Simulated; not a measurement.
InP under load (space group R3m), r2SCAN with spin-orbit coupling, rigid bands run with an electronic-structure code. Condition of this run: uniaxial stress along [111] of -7 GPa (compression positive) (the target of the relaxation). Band gap 0.50 eV, N_c = 3.94e17 cm⁻³ and N_v = 1.10e19 cm⁻³ at 300 K, direction-averaged conductivity masses of 0.0682 mₑ (electrons) and 0.466 mₑ (holes). Take k_BT = 0.02585 eV.

Q: What built-in voltage has an abrupt junction with N_A = 1e17 and N_D = 1e17 cm⁻³, all dopants ionised?

A: V_bi = E_g/e − (k_BT/e) ln(N_c N_v/(N_A N_D)) = 0.50 − 0.02585 × 6.07 = 0.34 V, for the computed gap.

Q: Find the intrinsic carrier density and the intrinsic Fermi level.

A: n_i = √(N_c N_v) exp(−E_g/2k_BT) = 2.08e18 × exp(−9.67) = 1.3e14 cm⁻³. The level lies (k_BT/2) ln(N_v/N_c) = 43 meV from mid-gap (positive towards the conduction band). Each 0.1 eV added to the gap lowers n_i by a factor of 6.9.

Q: What thermal injection velocity √(2k_BT/πm) limits a ballistic channel?

A: 2.06e7 cm/s for electrons and 7.88e6 cm/s for holes, a ratio of √(m_h/m_e) = 2.61, for dilute carriers and direction-averaged masses. Under this load holes are heavier along [111] than across it, so a real p-channel's value depends on its direction.

Rigid bands with the computed gap; masses take one relaxation time for all states. Geometry: cell and atoms relaxed with PBEsol.
